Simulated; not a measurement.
```yaml
crystal:
  lattice:
    - [8.59301, 0.00151, -0.00145]
    - [-4.29520, 7.44604, 0.00114]
    - [-0.00210, -2.48171, 9.96634]
  atoms:
    - { symbol: Bi, position: [0.20332, 0.40599, 0.20052] }
    - { symbol: Bi, position: [0.20782, 0.89740, 0.19486] }
    - { symbol: Bi, position: [0.69797, 0.39156, 0.19556] }
    - { symbol: Bi, position: [0.69071, 0.90094, 0.20235] }
    - { symbol: Bi, position: [0.29731, 0.60851, 0.81339] }
    - { symbol: Bi, position: [0.30393, 0.09802, 0.80580] }
    - { symbol: Bi, position: [0.80350, 0.59669, 0.79814] }
    - { symbol: Bi, position: [0.79693, 0.10694, 0.80777] }
    - { symbol: Te, position: [0.99767, 0.00048, 0.00536] }
    - { symbol: Se, position: [0.00148, 0.50156, 0.00764] }
    - { symbol: Se, position: [0.50130, 0.00124, 0.00240] }
    - { symbol: Te, position: [0.50380, 0.50189, 0.00074] }
    - { symbol: Te, position: [0.10851, 0.21463, 0.63599] }
    - { symbol: Te, position: [0.10943, 0.71038, 0.62301] }
    - { symbol: Te, position: [0.59870, 0.20444, 0.62137] }
    - { symbol: Te, position: [0.60071, 0.71079, 0.63350] }
    - { symbol: Se, position: [0.39133, 0.78570, 0.35746] }
    - { symbol: Se, position: [0.39264, 0.28101, 0.34657] }
    - { symbol: Te, position: [0.89515, 0.78873, 0.36884] }
    - { symbol: Te, position: [0.89781, 0.29309, 0.37874] }
```

The mixing enthalpy is taken against the end members in the tetradymite type, relaxed in the same cell and mesh.

Method: PBE+D3(BJ) (plane waves to 420 eV, PAW). Scalar-relativistic, without spin–orbit coupling; with elements this heavy it can move edges by tenths of an eV. Its k-point mesh 3×3×3, Fermi–Dirac width 0.01 eV.

Q: Give the composition and order of this alloy cell, and its volume, bond lengths, mixing enthalpy and gap.

A: A 20-atom cell of Bi2(Te,Se)3 started in the tetradymite structure, site fractions Te 0.667, Se 0.333, short-range order -0.12 in the first shell of the mixed sites (0 is random, a negative value favours unlike neighbours), space group P1 at the end.
- volume per atom: 31.89 Å³
- Bi–Te bonds: 3.110 Å on average, from 3.040 to 3.238 (30)
- Bi–Se bonds: 3.047 Å on average, from 2.873 to 3.212 (18)
- mixing enthalpy per site of the mixed sublattice: 11 meV
- departure of the mean lattice parameter from Vegard's line: under 0.15 %, inside the noise of the relaxations
- PBE gap over the mesh and listed points off it: 0.11 eV
